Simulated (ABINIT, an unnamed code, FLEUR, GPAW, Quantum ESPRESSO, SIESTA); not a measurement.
One structure in several programs: a sheet of ZrS2 (3 atoms in the cell)

Self-consistent single point.

```xyz
3
Lattice="3.6214 0.0000 0.0000 -1.8107 3.1362 0.0000 0.0000 0.0000 16.9473" Properties=species:S:1:pos:R:3 pbc="T T T"
Zr     0.0000     0.0000     8.4737
S      0.0000     2.0908     9.9473
S      1.8107     1.0454     7.0000
```

Shared settings, as the unnamed code writes them: kpoints.mp_grid.grid = 2 2 1; scf.occupations.method = gaussian; scf.occupations.width = 0.05 eV. Potentials and cutoffs stand in the table.

| code | model | largest force (eV/Å) | cutoff |
|---|---|---|---|
| Quantum ESPRESSO | PBE, PseudoDojo standard norm-conserving (PBE) pseudopotentials | 0.334 | 70 Ry |
| FLEUR | PBE, all-electron FLAPW (FLEUR, film geometry), scalar-relativistic valence | 0.337 | Kmax 4.6 1/bohr |
| SIESTA | GGA PBE, numerical atomic orbitals DZP, PseudoDojo PBE standard norm-conserving potentials (rewritten from UPF to PSML) | 0.177 | grid 400 Ry |
| GPAW | PBE, GPAW PAW datasets PBE (gpaw-data 1.0.1) | 0.373 | 600 eV |
| unnamed code | PBE, default PAW files | 0.345 | default |
| ABINIT | PBE, norm-conserving pseudopotentials (PseudoDojo nc-sr-05 PBE standard) | 0.334 | 66 Ry |

The spread over the programs that give each value: largest force within 0.196 eV/Å.

SIESTA uses small atom-centred bases, whose incompleteness enters pressures, forces and empty levels differently from a plane-wave cutoff. FLEUR treats all electrons, but the usual bases taken here (sphere radii, linearisation, local orbitals, empty states) were not tested for convergence, so the values are no reference for the others. In the force vectors, SIESTA (by 0.162) lies more than 0.08 eV/Å from the median of the plane-wave programs.

On the base mesh (6 6 1) the same programs gave: unnamed-code gap on the mesh 0.998 eV; SIESTA gap on the mesh 0.802 eV.

The forces in the table come mostly from the coarse 2 2 1 mesh: on 6 6 1 the largest force is only 0.045 eV/Å in Quantum ESPRESSO and ABINIT and 0.011 eV/Å in GPAW. The table compares the programs at equal settings and doesn't give the sheet's converged forces.

The starting cell was generated: these elements placed on a structure prototype, without a prior relaxation; it need not be a known phase or ordering of this composition. Its lattice was rescaled in the plane by a random factor within 2.5 % of one.

Left out of this page: CP2K (on another mesh); Elk (not drawn, or without a comparable value).

Keys are those of the unnamed code.
